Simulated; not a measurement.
MoTe2 (P-6m2, No. 187, 9 atoms in the cell: a slab of three MoTe2 layers with vacuum between its repeats along c, not the bulk crystal; start mp-1025576; a measured phase of this formula has another space group), treated with LDA (plane waves, PAW).

Run with plane-wave cutoff 520 eV, 12×12×1 k mesh (along the axes of the cell as run), Fermi–Dirac smearing 0.01 eV, no spin polarisation, scalar-relativistic PAW data made under PBE.

Cell (relaxed at this level):

```xyz
9
Lattice="3.4708 0.0000 0.0000 -1.7354 3.0058 0.0000 0.0000 0.0000 30.1892" Properties=species:S:1:pos:R:3 pbc="T T T"
Te     0.0000     0.0000    28.3924
Te     0.0000     0.0000     1.7968
Te     0.0000     2.0039    21.5187
Te     0.0000     2.0039     8.6705
Te     0.0000     2.0039     5.0803
Te     0.0000     2.0039    25.1088
Mo     0.0000     0.0000    23.3108
Mo     0.0000     0.0000     6.8783
Mo     0.0000     2.0039     0.0000
```

Q: Predict the band gap and direct gap at Γ.

A: 
- band gap: 0.83 eV (on the SCF k mesh)
- direct gap at Γ: 3.05 eV

Note: the relaxation could not lower the start's symmetry, so the cell can be a saddle point above a distorted one.

Spin–orbit coupling is not included; with these elements it can move the gap by several tenths of an eV or more.

Computed values are for the static lattice.

The result took about 13 core-minutes (a rough figure).

A start named mp-… is a Materials Project structure, which need not be a measured phase.
